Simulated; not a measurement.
## SnO2, response to strain

The reference is SnO2 in the rutile structure (space group P4_2/mnm, No. 136).

```
CELL_PARAMETERS angstrom
      4.82757     0.00000     0.00000
      0.00000     4.82757     0.00000
      0.00000     0.00000     3.23813
ATOMIC_POSITIONS crystal
  Sn 0.00000 0.00000 0.00000
  Sn 0.50000 0.50000 0.50000
  O  0.30658 0.30658 0.00000
  O  0.80658 0.19342 0.50000
  O  0.19342 0.80658 0.50000
  O  0.69342 0.69342 0.00000
```

Cartesian axes are those of the cell as printed.

Strains are applied to the cell and any free atomic positions relax.

The values are results of PBE, no spin-orbit coupling, not measurements.

Notes on the quantities. pressure: mean of the normal stresses, compression positive.

| change | electron mass | band gap | pressure | width of the top valence band | volume per atom |
|---|---|---|---|---|---|
| base | 0.16 mₑ along c, 0.17 mₑ across (at Γ) | 0.68 eV | 0.00 GPa | 1.18 eV | 12.58 Å³ |
| uniaxial strain ε_zz = −3.00 % | 0.18 mₑ along z, 0.21 mₑ across (at Γ) | 1.09 eV | 6.92 GPa | 1.23 eV | 12.20 Å³ |
| uniaxial strain ε_zz = −2.40 % | 0.18 mₑ along z, 0.20 mₑ across (at Γ) | 1.01 eV | 5.44 GPa | 1.22 eV | 12.28 Å³ |
| uniaxial strain ε_zz = −1.80 % | 0.17 mₑ along z, 0.19 mₑ across (at Γ) | 0.93 eV | 4.01 GPa | (withheld) | 12.35 Å³ |
| uniaxial strain ε_zz = −1.20 % | 0.17 mₑ along z, 0.19 mₑ across (at Γ) | (withheld) | 2.62 GPa | 1.20 eV | 12.43 Å³ |
| uniaxial strain ε_zz = −0.60 % | 0.16 mₑ along z, 0.18 mₑ across (at Γ) | 0.76 eV | 1.29 GPa | 1.19 eV | 12.50 Å³ |

Question: Complete the table.

Answer: 
- uniaxial strain ε_zz = −1.80 %, width of the top valence band: 1.21 eV
- uniaxial strain ε_zz = −1.20 %, band gap: 0.84 eV

Effective masses come from finite differences of ±0.01 Å⁻¹. Whether these cells are dynamically stable was not tested.
